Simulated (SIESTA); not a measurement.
Input and output of a self-consistent single point for Cs (Fm-3m, 1 atom in the cell) (SIESTA).

Level of theory: GGA PBE, numerical atomic orbitals DZP, PseudoDojo PBE standard norm-conserving potentials (rewritten from UPF to PSML) in SIESTA 5.4.2.

The change in words: lattice scaled by 0.98. Reference geometry:
```
CELL_PARAMETERS angstrom
      0.00000     3.94834     3.94834
      3.94834     0.00000     3.94834
      3.94834     3.94834     0.00000
ATOMIC_POSITIONS crystal
  Cs 0.00000 0.00000 0.00000
```

Reference input (self-consistent single point, DFT, GGA PBE, numerical atomic orbitals DZP, PseudoDojo PBE standard norm-conserving potentials (rewritten from UPF to PSML)): XC.functional = GGA; XC.authors = PBE; potentials = PseudoDojo PBE standard; PAO.BasisSize = DZP; PAO.EnergyShift = 0.01 Ry; MeshCutoff = 300 Ry; kgrid.MonkhorstPack = 10 10 10; OccupationFunction = MP; OccupationMPOrder = 0; ElectronicTemperature = 272 meV; MaxSCFIterations = 150; SCF.Mixer.Method = Broyden. This run's input differs from it in these lines:

```diff
@@ -11,5 +11,5 @@
 %block LatticeVectors
-     0.000000000    3.948335000    3.948335000
-     3.948335000    0.000000000    3.948335000
-     3.948335000    3.948335000    0.000000000
+     0.000000000    3.869368000    3.869368000
+     3.869368000    0.000000000    3.869368000
+     3.869368000    3.869368000    0.000000000
 %endblock LatticeVectors
```

Output (repeated stretches shortened):

```
        iscf     Eharris(eV)        E_KS(eV)     FreeEng(eV)     dDmax    Ef(eV) dHmax(eV)
   scf:    1     -635.858738     -635.326517     -635.361728  0.309073 -2.018115  1.819857
   scf:    2     -635.392696     -635.360389     -635.395600  0.027920 -2.059000  1.224418
   scf:    3     -635.407765     -635.386810     -635.422031  0.053196 -2.141562  0.032442
   scf:    4     -635.386847     -635.386830     -635.422049  0.001463 -2.145249  0.005251
   scf:    5     -635.386839     -635.386834     -635.422050  0.000186 -2.146625  0.003633
   scf:    6     -635.386841     -635.386838     -635.422051  0.000110 -2.147596  0.002463
   scf:    7     -635.386842     -635.386840     -635.422051  0.000079 -2.148289  0.001628
   scf:    8     -635.386842     -635.386841     -635.422051  0.000052 -2.148756  0.001066
   scf:    9     -635.386843     -635.386842     -635.422051  0.000035 -2.149064  0.000694
SCF Convergence by DM+H criterion
max |DM_out - DM_in|         :     0.0000347383
max |H_out - H_in|      (eV) :     0.0006936447
SCF cycle converged after 9 iterations

Using DM_out to compute the final energy and forces

siesta: E_KS(eV) =             -635.3868

siesta: E_KS - E_eggbox =      -635.3868

siesta: Atomic forces (eV/Ang):
     1    0.000000    0.000000    0.000000
   Tot    0.000000    0.000000    0.000000
   Max    0.000000
   Res    0.000000    sqrt( Sum f_i^2 / 3N )
   Max    0.000000    constrained

Stress tensor Voigt[x,y,z,yz,xz,xy] (kbar):       -1.73       -1.73       -1.73       -0.00       -0.00       -0.00
(Free)E + p*V (eV/cell)     -635.2970
Target enthalpy (eV/cell)     -635.4221

siesta: Program's energy decomposition (eV):
siesta: FreeEng =      -635.422051

siesta: Stress tensor (static) (eV/Ang**3):
siesta:    -0.001080   -0.000000   -0.000000
siesta:    -0.000000   -0.001080   -0.000000
siesta:    -0.000000   -0.000000   -0.001080

siesta: Cell volume =        115.864423 Ang**3

siesta: Pressure (static):
siesta:                Solid            Molecule  Units
siesta:           0.00001176          0.00001176  Ry/Bohr**3
siesta:           0.00107959          0.00107959  eV/Ang**3
siesta:           1.72968819          1.72968819  kBar
```

The run converged in 9 iterations. Against the reference run the free energy rises by 3.7 meV/atom and the pressure goes from 0.00 to 0.17 GPa.

The starting cell comes from a database of computed structures (which also holds hypothetical and non-ambient phases and stackings), without a prior relaxation at this level. For this run, on top of that: lattice scaled by 0.98. Values carry the incompleteness of an atom-centred basis.
